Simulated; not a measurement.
Si(100) with buckled dimers, 5 layers, surface cell 7.7 x 15.3 Å, 2x1x1 k points. Geometries come from PBE-D3(BJ) (plane waves to 420 eV, PAW). The slab states were run without spin polarisation. Saddle heights at 0 K without zero-point terms (NEB or saddle search) between ends relaxed from single starting guesses; cell and mesh not converged. The saddle order is not shown.

Elementary step: CO2 binds by two atoms to two surface sites (intradimer).

The other functionals are single points on the PBE-D3(BJ) start, top and end, without a dispersion term unless named (r2SCAN at 500 eV). The denser k mesh is 4x2x1, also as single points on these geometries.

```csv
functional,barrier (eV),reaction energy (eV)
PBE-D3(BJ),0.21,-0.76
PBE,0.19,-0.82
RPBE,0.30,-0.62
PBEsol,0.07,-1.04
LDA,-0.04,-1.26
r2SCAN,0.18,-0.98
"PBE-D3(BJ), denser k mesh",?,?
```

### Question
Fill in the missing entries.

### Answer

- PBE-D3(BJ), denser k mesh, barrier (eV): 0.23
- PBE-D3(BJ), denser k mesh, reaction energy (eV): -0.73

This adsorbed start lies 0.05 eV over the lowest one found with the same atoms.
